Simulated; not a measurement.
InP under load (space group I-4m2), the program with PBE with spin-orbit coupling, rigid bands. Condition of this run: uniaxial stress along [001] of -3 GPa (compression positive) (the target of the relaxation). Band gap 0.44 eV, N_c = 2.94e17 cm⁻³ and N_v = 1.02e19 cm⁻³ at 300 K, conductivity masses along y (a = (0.00, 2.89, 3.08) Å; b = (2.89, 0.00, 3.08) Å; c = (2.89, 2.89, 0.00) Å) of 0.0504 mₑ (electrons) and 0.361 mₑ (holes). Take k_BT = 0.02585 eV.

### Question
Find the intrinsic carrier density and the intrinsic Fermi level.

### Answer
n_i = √(N_c N_v) exp(−E_g/2k_BT) = 1.73e18 × exp(−8.51) = 3.5e14 cm⁻³. The level lies (k_BT/2) ln(N_v/N_c) = 46 meV from mid-gap (positive towards the conduction band). Each 0.1 eV added to the gap lowers n_i by a factor of 6.9.

### Question
What thermal injection velocity √(2k_BT/πm) limits a ballistic channel along the direction named?

### Answer
2.40e7 cm/s for electrons and 8.95e6 cm/s for holes, a ratio of √(m_h/m_e) = 2.68, for dilute carriers, each kind treated as one parabolic band with its conductivity mass (rough for holes, whose bands are mixed).

Rigid bands with the computed gap. PBE puts InP's gap far too low, so the real intrinsic density is smaller by orders of magnitude. Masses take one relaxation time for all states. Geometry: cell and atoms relaxed with PBEsol.
